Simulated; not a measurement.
**Amorphous carbon (C₄₈)**

It comes from a melt-quench run on a machine-learned potential (CHGNet), relaxed afterwards by DFT. The hot cell started wider than the set density and was brought back towards it in steps. It is the lowest in DFT energy of 2 quenches. It is a model cell: composition and starting density were chosen by hand, and all elements were melted together. The geometry includes D3(BJ) dispersion. It was annealed in between by ab initio MD, 121 steps of 1.0 fs from 2475 K.

The numbers are results of PBE-D3(BJ), scalar-relativistic without spin-orbit coupling (plane waves to 420 eV, PAW), not measurements. Geometry, pressure, stress and energy are those of the PBE run. Its sampling: a 2×2×2 Γ-centred mesh; Fermi-Dirac width 0.05 eV; no spin polarisation. The levels at the Fermi energy are partly filled. A closed spacing in one fast-quenched cell at PBE doesn't show the material to be a metal.

```yaml
number_of_atoms_in_the_cell: 48
Density (volume relaxed, with D3(BJ)): 2.35 g/cm³
volume_per_atom: 8.47 Å³
Pressure on a 2×2×2 Γ-centred mesh: 0.14 GPa
Largest force and stress component on that mesh (the relaxation ran on one k-point at (1/4, 1/4, 1/4)): 0.47 eV/Å and 8.5 GPa
Energy relative to graphite (lowest mix at this level among the phases computed, not always the ambient ones): 0.592 eV/atom
Gap on a 2×2×2 Γ-centred mesh (PBE): within the smearing (under twice its width)
```

Bonds are counted up to C-C 1.76 Å.

```
Item                                                   Value
----------------------  ------------------------------------
Mean coordination of C            3.12 (42 with 3, 6 with 4)
Mean C-C bond           1.455 Å (spread 0.060 Å, 75 counted)
Bond angle at C                    mean 117.0°, spread 18.8°
```

Its density started from a set value of 2.42 g/cm³. The quench (nominally 1600 K/ps over its main leg) was far faster than any real one, so the model tends to hold more defects than a real film. One small periodic cell is one sample of the glass; other quenches scatter about these values. The volume was free in the relaxation, at fixed shape. Stress components on the final sampling reach 8.5 GPa. On a 2×2×2 Γ-centred mesh force components of up to 0.47 eV/Å stay, since the relaxation ran on one k-point at (1/4, 1/4, 1/4).
